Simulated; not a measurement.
Output of an unnamed-code run (abridged):

```
WARN the atoms were moved onto the symmetric positions of the space group found under crystal.symmetry.tolerance 1.0e-5 (fractional …
WARN basis.ecutwfc = 420 eV, the default
WARN dft: RAYON_NUM_THREADS=1 ignored (pool sized by the plan → 1); use --threads N
Pseudopotentials: kind: paw
Pseudopotential: Pt, paw, valence charge 18
Pseudopotential: Se, paw, valence charge 16
Crystal: 3 atoms, lattice volume = 200.056 Å³
Basis set: ecut = 420 eV, 3885 PW (Γ), exchange–correlation on 50×50×240 points (8 copies of the dense FFT grid, shifted against one another)
Bands: 30, of which v1, the nominal top of the filled ones, is band 25 counted from 1 (24 counted from 0)
Symmetry: 12 space group operations
Space group: P-3m1 (ITA 164), of the structure as read, at distance tolerance 5.8e-5 Å
k-points: 8 of 49
Initial density: superposition of atomic densities (neutral atoms: chi_scale 0, normalization atom)
Initial wavefunctions: pseudopotential atomic-orbital guess
Eigensolver: davidson
Functional: x = pbe(κ = 0.804, μ = 0.2195149727645171), c = pbe(β = 0.06672455060314922)
SCF iter   1: F=—  HF=-23464.614089 eV  |F-HF|=—  |Δ(HF+E_count)|=         —  Δρ=4.53e-2  dr2=4.55e0  ethr=3.10e-3  ⟨swp⟩=7.5  Hψ=1073  notcnv=0
all-band conjugate gradients solve this SCF's bands
preconditioner: auto → Resta (q_TF=auto, 2.165 Å⁻¹)
SCF iter   2: F=—  HF=-23464.222891 eV  |F-HF|=—  |Δ(HF+E_count)|=   3.91e-1  S|Δr|=   2.59e-5  Δρ=2.32e-2  dr2=2.36e0  ethr=3.10e-3  ⟨swp⟩=3.0  Hψ=559  notcnv=0  defer=8
SCF iter   3: F=—  HF=-23463.835251 eV  |F-HF|=—  |Δ(HF+E_count)|=   3.88e-1  S|Δr|=   2.60e-5  Δρ=1.03e-2  dr2=1.01e-1  ethr=3.10e-3  ⟨swp⟩=2.0  Hψ=362  notcnv=0  defer=6
SCF iter   4: F=—  HF=-23463.821937 eV  |F-HF|=—  |Δ(HF+E_count)|=   1.33e-2  S|Δr|=    0.00e0  Δρ=1.38e-3  dr2=6.03e-3  ethr=2.02e-4  ⟨swp⟩=2.0  Hψ=346  notcnv=0  defer=6
SCF iter   5: F=—  HF=-23463.821250 eV  |F-HF|=—  |Δ(HF+E_count)|=   6.86e-4  S|Δr|=    0.00e0  Δρ=3.51e-4  dr2=2.69e-4  ethr=1.21e-5  ⟨swp⟩=2.8  Hψ=403  notcnv=0  defer=6
SCF iter   6: F=—  HF=-23463.821335 eV  |F-HF|=—  |Δ(HF+E_count)|=   8.44e-5  S|Δr|=    0.00e0  Δρ=1.36e-4  dr2=5.62e-5  ethr=5.38e-7  ⟨swp⟩=2.6  Hψ=407  notcnv=0  defer=6
SCF iter   7: F=—  HF=-23463.821373 eV  |F-HF|=—  |Δ(HF+E_count)|=   3.85e-5  S|Δr|=    0.00e0  Δρ=3.31e-5  dr2=3.25e-6  ethr=1.12e-7  ⟨swp⟩=2.8  Hψ=400  notcnv=0  defer=5
SCF iter   8: F=—  HF=-23463.821375 eV  |F-HF|=—  |Δ(HF+E_count)|=   1.90e-6  S|Δr|=    0.00e0  Δρ=8.99e-6  dr2=2.86e-7  ethr=6.50e-9  ⟨swp⟩=2.0  Hψ=313  notcnv=0  defer=5
SCF iter   9: F=-23463.821375 eV  HF=-23463.821375 eV  |F-HF|=3.97e-9  |Δ(HF+E_count)|=   6.59e-8  S|Δr|=    0.00e0  Δρ=9.37e-7  dr2=1.17e-9  ethr=2.00e-10  ⟨swp⟩=10.4  Hψ=1072  notcnv=0
SCF 1 converged in 9 iterations: F = -23463.821375 eV  dr2 = 1.17e-9
SCF converged after 9 iterations
Stability not checked (fill_not_monotonic)
Free energy (F): -23463.821375 eV
Harris-Foulkes:  -23463.821375 eV  (|F-HF|=3.97e-9)
Internal energy: -23463.821375 eV  (E = F + TS)
E sigma→0 (E₀):  -23463.821375 eV
Fermi energy:    0.509556 eV
Step filling:    the computed levels leave a gap of 1.0151 eV = 10.2 smearing widths
--- Per-component energies (eV) ---
  E_band       = -1570.064788
  E_kinetic    = 811.567242
  E_local      = -36750.454304  (includes V_loc(G=0)·N_el)
  E_nonlocal   = -504.182712
  E_hartree    = 18008.358509
  E_xc         = -399.782074
  E_vxc        = -448.409931  (∫ρ·V_xc dr)
  E_paw        = -13744.539230  (= ΣΔE_a)
  E_vpaw       = -695.300700  (= ΣTr[D̂ρ^β])
  E_aug_tail   = 0.000373  (compensation charges beyond the density's cutoff)
  E_ewald      = 9115.210821
  E_smearing   = 0.000000  (= −TS)
  E_closure    = 0.000000  (closes the sum)
  Σ components = -23463.821375   (vs F -23463.821375, Δ=0.00e0)
--- Forces (eV/Å), atoms counted from 1 ---
  atom   1  Pt    -0.00000000    -0.00000000     0.00000000
  atom   2  Se    -0.00000000    -0.00000000    -1.49153719
  atom   3  Se     0.00000000     0.00000000     1.49153719
  max |Σ_I F_I| component: 1.31e-30 eV/Å
--- Stress (GPa, compression-positive) ---
       -1.493561       0.000000       0.000000
        0.000000      -1.493561      -0.000000
       -0.000000      -0.000000      -3.562268
  P = ⅓ Tr σ = -2.1831 GPa (-21.831 kbar)
  The stress holds the Pulay correction. Without it, at fixed plane waves, as pw.x and ABINIT print it: P = -2.1938 GPa
--- Band table (eV; the first three rows and the last of 8) ---
  k-point 0: bands = ["-98.5920", "-52.7655", "-52.6740", "-52.6740", "-47.6371", "-47.6371", "-47.6364", "-47.6364", "-47.6210", "-47.6210", "-47.6197", "-47.6197", "-47.6144", "-47.6141", "-13.7811", "-12.6188", "-5.2381", "-4.5422", "-4.5422", [...]
  k-point 1: bands = ["-98.5920", "-52.7654", "-52.6760", "-52.6745", "-47.6370", "-47.6369", "-47.6365", "-47.6363", "-47.6209", "-47.6208", "-47.6200", "-47.6198", "-47.6143", "-47.6141", "-13.5855", "-12.5783", "-5.0095", "-4.6646", "-4.4554", [...]
  k-point 2: bands = ["-98.5919", "-52.7650", "-52.6805", "-52.6758", "-47.6368", "-47.6367", "-47.6366", "-47.6361", "-47.6207", "-47.6206", "-47.6204", "-47.6199", "-47.6141", "-47.6140", "-13.0887", "-12.4850", "-4.9184", "-4.5369", "-4.3539", [...]
  k-point 7: bands = ["-98.5918", "-52.7646", "-52.6827", "-52.6801", "-47.6367", "-47.6364", "-47.6364", "-47.6359", "-47.6211", "-47.6204", "-47.6202", "-47.6199", "-47.6138", "-47.6138", "-12.4086", "-12.3723", "-5.2424", "-4.5949", "-4.4190", [...]
```

The structure:

```xyz
3
Lattice="3.6882 0.0000 0.0000 -1.8441 3.1941 0.0000 0.0000 0.0000 16.9820" Properties=species:S:1:pos:R:3 pbc="T T T"
Pt     0.0000     0.0000     8.4910
Se     0.0000     2.1294     9.9820
Se     1.8441     1.0647     7.0000
```

**Question.** What input produced this log?

**Answer.** Other spellings and defaults could give the same log, and not every line can be read from it. The input that was run (DFT, PBE, plane waves, PAW files):

Unnamed-code input:
```yaml
# PtSe2
crystal:
  lattice:
    - [3.68820800, 0.00000000, 0.00000000]
    - [-1.84410400, 3.19408200, 0.00000000]
    - [0.00000000, 0.00000000, 16.98203800]
  atoms:
    - { symbol: Pt, position: [0.00000000, 0.00000000, 0.50000000] }
    - { symbol: Se, position: [0.33333300, 0.66666700, 0.58780000] }
    - { symbol: Se, position: [0.66666700, 0.33333300, 0.41220000] }
kpoints:
  mp_grid: { grid: [7, 7, 1] }
hamiltonian:
  xc: pbe
  pseudopotentials: { paw: { folder: ./paw }, kind: paw }
scf:
  occupations: { method: cold, width: 0.1 eV }
output:
  forces: true
  eigenvalues: true
  stress: true
```

The starting cell was generated: these elements placed on a structure prototype, without a prior relaxation; it need not be a known phase or ordering of this composition. Its lattice was rescaled in the plane by a random factor within 2.5 % of one. Spin-orbit coupling is off. Forces in this geometry exceed 1 eV/Å.

The unnamed code is a quantum-chemistry and plane-wave program.
